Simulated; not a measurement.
RbO₂ (I4/mmm, No. 139; structure not from a measured cell) was calculated with PBE (PAW).

Run with plane-wave cutoff 500 eV, 14×14×14 k mesh, Fermi–Dirac smearing 0.05 eV, spin-polarised start, scalar-relativistic PAW data made under PBE.

Computed at the level's own relaxed cell.

Task: Give the computed equilibrium volume per atom, lattice parameter a and lattice parameter c.

Result: 
- equilibrium volume per atom: 20.68 Å³/atom
- lattice parameter a: 4.195 Å
- lattice parameter c: 7.053 Å

Note: the magnetic order was assumed, not searched for or taken from measurement; the relaxation could not lower the start's symmetry, so the cell can be a saddle point above a distorted one.

The computed numbers hold no vibrational or temperature effects.
